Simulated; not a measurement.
Base system: ZnO in the wurtzite structure (space group P6_3mc, No. 186; a = 3.2298 Å, c = 5.2148 Å).

Level of theory: PBEsol, PAW, cutoff 420 eV, spin-orbit coupling left out.

One change was made to it. Results:

The band gap goes from 0.70 eV to zero; the shortest interatomic distance goes up by 0.082 Å, from 1.969 Å to 2.051 Å.

Question: Which change produced these results?
A. Zn → V
B. Zn → Sn
C. O → C

Answer: C, O → C. For comparison, the shortest interatomic distance in the other runs: Zn → V gives 1.905 Å; Zn → Sn gives 2.197 Å.

No phonon test of stability was made. As relaxed here, ZnC, VO and SnO are hypothetical phases, not in the database extracts checked. Seeded moments were not kept for Zn → V. No Hubbard U is applied, and correlation can decide whether such a compound is a metal. The final runs are not spin-polarised. ZnC (to P6_3/mmc), VO and SnO changed shape or symmetry markedly on relaxing and may have left the parent's structure type.
